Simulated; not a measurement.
The cell is made up: elements placed on another compound's structure type, so the phase may be hypothetical.

By PBEsol, the system below comes out a metal.

A figure of merit of an interconnect metal is its ballistic conductance per area.

```xyz
5
Lattice="2.9759 0.0000 0.0000 -1.4880 5.1400 0.0000 0.0000 0.0000 3.0567" Properties=species:S:1:pos:R:3 pbc="T T T"
Si     0.0000     0.0000     0.0000
V      0.0000     3.7415     1.5284
V      1.4880     1.3985     1.5284
B      0.0000     2.1170     0.0000
B      1.4880     3.0230     0.0000
```

Space group of this cell: Cmmm. The cell was relaxed by PBE-D3(BJ); by PBEsol its mean pressure is 2.9 GPa.

Signs of the converged moments (0: under 0.4 μB), in the order of the atoms: 0 0 0 0 0.

The current flows along the normal of the first two printed cell vectors. No spin-orbit coupling; the value is a mean over 0.1 eV about the Fermi level. The run is spin-polarised; it started from parallel moments on V, which vanished, so the state is non-magnetic. Antiferromagnetic orders were not tried.

Q: Estimate the ballistic conductance per area that PBEsol returns for this system.

A: 0.70 × 10¹⁵ S/m² for both spins.
